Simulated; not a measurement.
Base system: MgSe in the rock salt structure (space group Fm-3m, No. 225; a = 5.472 Å).

Calculations: DFT with r2SCAN, PAW potentials and a 500 eV plane-wave cutoff, no spin-orbit coupling.

Base values:

| Item | Value |
|---|---|
| Valley order | X along ⟨100⟩ 2.48 eV; Γ 3.44 eV |
| Volume per atom | 20.48 Å³ |

It is then changed as follows: hydrostatic tension (pressure −2 GPa).

Problem. What does the calculation give for the valley order and volume per atom after the change?

Solution. The valley order (the lowest conduction-band minima on the path, energy above the VBM, named in the base's zone) changes from X along ⟨100⟩ 2.48 eV; Γ 3.44 eV to X along ⟨100⟩ 2.42 eV; Γ 3.21 eV; the volume per atom increases by 0.671 Å³ (20.48 Å³ → 21.16 Å³).

The levels and masses belong to the bands next to the band gap. Load acts through the strain it causes; cell and atoms are relaxed under it. Stability against distortions was not tested.
